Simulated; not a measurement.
System: interstitial Na in rutile SnO2 (charge state +1). Level of theory: PBE, PAW (plane waves to 420 eV).

Cell of 72 host sites held at the relaxed PBE lattice; one k-point at (0.250, 0.250, 0.250); Fermi-Dirac width 0.01 eV, spin-restricted; finite-size errors left in. No zero-point or tunnelling terms. The charge state is imposed; whether it is stable for some Fermi level was not computed. Sites that were not tried may lie lower.

Barriers: single points on a 2×2×2 k-point mesh shifted by half a step at the bands' geometries.

The step: a concerted move, in which Na travels most; the atom moves 1.61 Å along (0.00, 0.00, -0.50) of the unit cell; the moving atom starts with neighbours 2 O at 2.05, 4 O at 2.28; 2 Sn at 2.65 Å and ends with 2 O at 2.05, 4 O at 2.28; 2 Sn at 2.65 Å.

Task: What is the computed migration barrier of this step (PBE, PAW)?

Result: 0.22 eV, the same both ways. At the saddle the moving atom has neighbours 4 O at 2.08 Å. The saddle point's order was not checked, and it lies on a symmetry element of the cell, where a band can be held.
